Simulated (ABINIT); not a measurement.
A self-consistent single point of InP (R3m, 2 atoms in the cell) with ABINIT

Method: LDA (PW92), norm-conserving pseudopotentials (PseudoDojo nc-sr-04 LDA standard) (plane waves; ABINIT).

This input was run:

```
# InP, PseudoDojo nc-sr-04 LDA standard
pp_dirpath "./"
pseudos "In.upf, P.upf"
acell 4.1382646551 4.1382646551 4.1382646551 Angstrom
rprim
         0.0000000000    0.7071067812    0.7071067812
         0.7071067812   -0.0000000000    0.7071067812
         0.7071067812    0.7071067812   -0.0000000000
natom 2
ntypat 2
znucl 49 15
typat 1 2
xcart
         0.0545560906    0.0545560906    0.0545560906
         2.7648535686    2.7648535686    2.7648535686
ecut 70 Ry
occopt 3
tsmear 0.00073499
nband 14
kptopt 1
ngkpt 4 4 4
nshiftk 1
shiftk 0 0 0
nstep 100
toldfe 1.0e-09
prtwf 0
prtden 0
```

The program printed (abridged):

```
 Symmetries : space group R3 m (#160); Bravais hR (rhombohedral)

 -outvars: echo values of preprocessed input variables --------
            acell      7.8201868635E+00  7.8201868635E+00  7.8201868635E+00 Bohr
             ecut      3.50000000E+01 Hartree
              ixc       -1012
         kptrlatt        4    0    0      0    4    0      0    0    4
          kptrlen      3.12807475E+01
            natom           2
            nband          14
            ngfft          45      45      45
             nkpt          13
            nstep         100
             nsym           6
           ntypat           2
           occopt           3
            rprim      0.0000000000E+00  7.0710678120E-01  7.0710678120E-01
                       7.0710678120E-01 -0.0000000000E+00  7.0710678120E-01
                       7.0710678120E-01  7.0710678120E-01 -0.0000000000E+00
          spgroup         160
           toldfe      1.00000000E-09 Hartree
           tsmear      7.34990000E-04 Hartree
            typat      1  2
             xred      4.9329999769E-03  4.9329999769E-03  4.9329999769E-03
                       2.4999999890E-01  2.4999999890E-01  2.4999999890E-01
            znucl       49.00000   15.00000

== DATASET  1 ==================================================================

 Real(R)+Recip(G) space primitive vectors, cartesian coordinates (Bohr,Bohr^-1):
 R(1)=  0.0000000  5.5297072  5.5297072  G(1)= -0.0904207  0.0904207  0.0904207
 R(2)=  5.5297072  0.0000000  5.5297072  G(2)=  0.0904207 -0.0904207  0.0904207
 R(3)=  5.5297072  5.5297072  0.0000000  G(3)=  0.0904207  0.0904207 -0.0904207
 Unit cell volume ucvol=  3.3817103E+02 bohr^3
 Angles (23,13,12)=  6.00000000E+01  6.00000000E+01  6.00000000E+01 degrees

 getcut: wavevector=  0.0000  0.0000  0.0000  ngfft=  45  45  45
         ecut(hartree)=     35.000   => boxcut(ratio)=   2.11269

12 -1012 2 -1 1894                            pspcod,pspxc,lmax,lloc,mmax
     nproj     2     2     2

12 -1012 2 -1 1298                            pspcod,pspxc,lmax,lloc,mmax
     nproj     2     2     2

   5.80935543E+02                                ecore*ucvol(ha*bohr**3)

_setup2: Arith. and geom. avg. npw (full set) are    3345.984    3345.940

--- !BeginCycle
solver: {iscf: 7, nstep: 100, nline: 4, wfoptalg: 0, }
tolerances: {toldfe: 1.00E-09, }
...

     iter   Etot(hartree)      deltaE(h)  residm     vres2
 ETOT  1  -72.795906258519    -7.280E+01 4.475E-01 2.051E+02
 ETOT  2  -73.210898994892    -4.150E-01 1.583E-02 3.072E+01
 ETOT  3  -73.214306484511    -3.407E-03 2.222E-02 1.611E-01
 ETOT  4  -73.214323478237    -1.699E-05 2.761E-03 2.392E-02
 ETOT  5  -73.214327484420    -4.006E-06 1.948E-03 1.475E-03
 ETOT  6  -73.214327586370    -1.020E-07 3.531E-04 1.604E-04
 ETOT  7  -73.214327598149    -1.178E-08 1.596E-04 1.857E-05
 ETOT  8  -73.214327600452    -2.304E-09 1.596E-04 1.330E-07
 ETOT  9  -73.214327600466    -1.319E-11 7.444E-05 6.339E-09
 ETOT 10  -73.214327600465     1.094E-12 8.115E-05 5.301E-10

 At SCF step   10, etot is converged :
  for the second time, diff in etot=  1.094E-12 < toldfe=  1.000E-09

 Cartesian components of stress tensor (hartree/bohr^3)
  sigma(1 1)=  2.75432675E-05  sigma(3 2)= -2.56201120E-05
  sigma(2 2)=  2.75432675E-05  sigma(3 1)= -2.56201120E-05
  sigma(3 3)=  2.75432675E-05  sigma(2 1)= -2.56201120E-05

 ----iterations are completed or convergence reached----

 reduced coordinates (array xred) for    2 atoms
       0.004932999977      0.004932999977      0.004932999977
       0.249999998903      0.249999998903      0.249999998903
 cartesian forces (eV/Angstrom) at end:
    1     -0.25446391704092    -0.25446391704092    -0.25446391704092
    2      0.25446391704092     0.25446391704092     0.25446391704092
 frms,max,avg= 2.5446392E-01 2.5446392E-01  -1.132E-07 -1.132E-07 -1.132E-07 e/A
 length scales=  7.820186863539  7.820186863539  7.820186863539 bohr
              =  4.138264655100  4.138264655100  4.138264655100 angstroms
 Fermi (or HOMO) energy (hartree) =   0.17163   Average Vxc (hartree)=  -0.35925
 Eigenvalues (hartree) for nkpt=  13  k points:
 kpt#   1, nband= 14, wtk=  0.01563, kpt=  0.0000  0.0000  0.0000 (reduced coord)
  -0.36433   -0.36304   -0.36304   -0.35777   -0.35777   -0.26477    0.15695    0.16339
   0.16339    0.17936    0.30445    0.30445    0.30870    0.46449
      occupation numbers for kpt#   1
   2.00000    2.00000    2.00000    2.00000    2.00000    2.00000    2.00000    1.99997
   1.99997    0.00005    0.00000    0.00000    0.00000    0.00000
 prteigrs : prtvol=0 or 1, do not print more k-points.

--- !EnergyTerms
comment             : Components of total free energy in Hartree
kinetic             :  4.42381544453504E+01
hartree             :  1.83283952243226E+01
xc                  : -2.17861122122005E+01
Ewald energy        : -4.49223865632921E+01
psp_core            :  1.71787497798033E+00
local_psp           : -5.70786192893681E+01
non_local_psp       : -1.37116341685334E+01
internal            : -7.32143275857407E+01
'-kT*entropy'       : -1.47238605828345E-08
total_energy        : -7.32143276004646E+01
total_energy_eV     : -1.99226317238803E+03
band_energy         : -3.69043289469932E+00
...

-Cartesian components of stress tensor (GPa)         [Pressure= -8.1035E-01 GPa]
- sigma(1 1)=  8.10350770E-01  sigma(3 2)= -7.53769591E-01
- sigma(2 2)=  8.10350770E-01  sigma(3 1)= -7.53769591E-01
- sigma(3 3)=  8.10350770E-01  sigma(2 1)= -7.53769591E-01

 Calculation completed.
```

The run converged in 10 iterations.

The starting cell has typed, rounded lattice constants, without a prior relaxation at this level. Its lattice was rescaled by up to half a per cent. One atom was moved a little off its site on purpose.

Cost on one core of a shared machine: roughly 40 s.
